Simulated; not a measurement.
Input and output of a self-consistent single point for CdGeAs2 (C2, 8 atoms in the cell) (unnamed code).

Method of the run: PBE (plane waves, PAW; the unnamed code).

```xyz
8
Lattice="-2.9848 2.9848 5.6380 2.9848 -2.9848 5.6380 2.9848 2.9848 -5.6380" Properties=species:S:1:pos:R:3 pbc="T T T"
Cd     0.0000     0.0000     0.0500
Cd     0.0000     2.9848     2.8190
Ge     0.0000     0.0000     5.6380
Ge     2.9848     0.0000     2.8190
As     1.3193     1.4924     7.0476
As     1.4924    -1.3193     4.2285
As     1.6655     1.4924     1.4095
As     1.4924     4.3042    -1.4095
```

Reference input (self-consistent single point, DFT, PBE, plane waves, default PAW files): basis.ecutwfc = 420 eV; kpoints.mp_grid.grid = 3 3 3; hamiltonian.xc = pbe; hamiltonian.pseudopotentials = {kind: paw} (the program's default PAW files); scf.occupations.method = fermi_dirac; scf.occupations.width = 0.01 eV. This run's input differs from it in these lines:

Unnamed-code input:
```diff
@@ -18,3 +18,3 @@
 kpoints:
-  mp_grid: { grid: [3, 3, 3] }
+  mp_grid: { grid: [5, 5, 5] }
 hamiltonian:
```

Log, with long lists cut:

```
SCF iter   1: F=—  HF=-44524.108168 eV  |F-HF|=—  |Δ(HF+E_count)|=         —  Δρ=1.27e-3  dr2=5.13e-3  ethr=1.77e-3  ⟨swp⟩=6.0  Hψ=10298  notcnv=0  defer=1
all-band conjugate gradients solve this SCF's bands
preconditioner: auto → Resta (q_TF=auto, 2.531 Å⁻¹)
SCF iter   2: F=—  HF=-44524.109250 eV  |F-HF|=—  |Δ(HF+E_count)|=   1.08e-3  Δρ=6.67e-4  dr2=1.27e-3  ethr=4.01e-6  ⟨swp⟩=2.0  Hψ=4699  notcnv=0  defer=293
   [... lines left out ...]
SCF iter   4: F=—  HF=-44524.109199 eV  |F-HF|=—  |Δ(HF+E_count)|=   7.10e-6  Δρ=8.99e-5  dr2=2.12e-5  ethr=9.56e-8  ⟨swp⟩=2.0  Hψ=4894  notcnv=0  defer=293
SCF iter   5: F=—  HF=-44524.109225 eV  |F-HF|=—  |Δ(HF+E_count)|=   2.59e-5  Δρ=2.89e-5  dr2=2.71e-6  ethr=1.66e-8  ⟨swp⟩=2.0  Hψ=4114  notcnv=0  defer=293
SCF iter   6: F=—  HF=-44524.109228 eV  |F-HF|=—  |Δ(HF+E_count)|=   2.27e-6  Δρ=1.64e-5  dr2=4.08e-7  ethr=2.12e-9  ⟨swp⟩=3.0  Hψ=5128  notcnv=0  defer=293
SCF iter   7: F=-44524.109228 eV  HF=-44524.109228 eV  |F-HF|=8.91e-8  |Δ(HF+E_count)|=   2.39e-7  Δρ=5.82e-6  dr2=5.73e-8  ethr=7.81e-11  ⟨swp⟩=8.3  Hψ=12175  notcnv=0
SCF 1 converged in 7 iterations: F = -44524.109228 eV  dr2 = 5.73e-8
Free energy (F): -44524.109228 eV
Internal energy: -44524.109228 eV  (E = F + TS)
E sigma→0 (E₀):  -44524.109228 eV
Entropy (-TS):   -0.000000 eV (-0.000 meV/atom)
Fermi energy:    8.590016 eV
--- Forces (eV/Å), atoms counted from 1 ---
  atom   1  Cd     0.00000000     0.00000000    -0.25266436
  atom   2  Cd     0.00000000     0.00000000     0.02279337
  atom   3  Ge     0.00000000     0.00000000    -0.07146003
  atom   4  Ge     0.00000000     0.00000000     0.03764238
  atom   5  As     0.08287512    -0.06837731     0.06712698
  atom   6  As     0.06266126    -0.22948020     0.06471861
  atom   7  As    -0.08287512     0.06837731     0.06712698
  atom   8  As    -0.06266126     0.22948020     0.06471861
--- Stress (GPa, compression-positive) ---
        2.707417       0.214545       0.000000
        0.214545       2.680333       0.000000
        0.000000       0.000000       2.622523
  P = ⅓ Tr σ = 2.6701 GPa (26.701 kbar)
  The stress holds the Pulay correction. Without it, at fixed plane waves, as pw.x and ABINIT print it: P = 2.6370 GPa
```

The run converged in 7 iterations. Against the reference run the free energy drops by 8.2 meV/atom, the pressure goes from 2.83 to 2.67 GPa, the largest force moves little (0.251 to 0.253 eV/Å) and the gap on the mesh hardly changes (0.208 to 0.211 eV).

The starting cell has typed, rounded lattice constants, without a prior relaxation at this level. Its lattice was rescaled by up to half a per cent. One atom was moved a little off its site on purpose. The unnamed code's pressure includes its estimate of the finite-basis (Pulay) stress. Another mesh or the band path of this cell gives a smaller gap, so this value is not converged in the mesh.
